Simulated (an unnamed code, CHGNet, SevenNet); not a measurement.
# LaC2 (I4/mmm, No. 139): lattice constant a by level of theory

No measured value is used here.

```json
[
 {"level (code)": "CHGNet-r²SCAN", "value (Å)": "3.949"},
 {"level (code)": "SevenNet-0", "value (Å)": "3.952"},
 {"level (code)": "SevenNet-l3i5", "value (Å)": "3.949"},
 {"level (code)": "LDA (unnamed code)", "value (Å)": "3.860"},
 {"level (code)": "PBE (unnamed code)", "value (Å)": "3.952"},
 {"level (code)": "PBEsol (unnamed code)", "value (Å)": "3.891"},
 {"level (code)": "PBE-D3(BJ) (unnamed code)", "value (Å)": "3.913"},
 {"level (code)": "r²SCAN (unnamed code)", "value (Å)": "3.954"},
 {"level (code)": "r²SCAN+rVV10 (unnamed code)", "value (Å)": "3.936"}
]
```

Cutoffs differ between the levels. The unnamed code's density-functional and Hartree–Fock values are scalar-relativistic unless marked +SOC, with PAW data made under PBE.

Machine-learned potentials (CHGNet-r²SCAN, SevenNet-0, SevenNet-l3i5) are trained on DFT data: a solid inside that data is no test of them.

The unnamed code is a program for electronic structure.
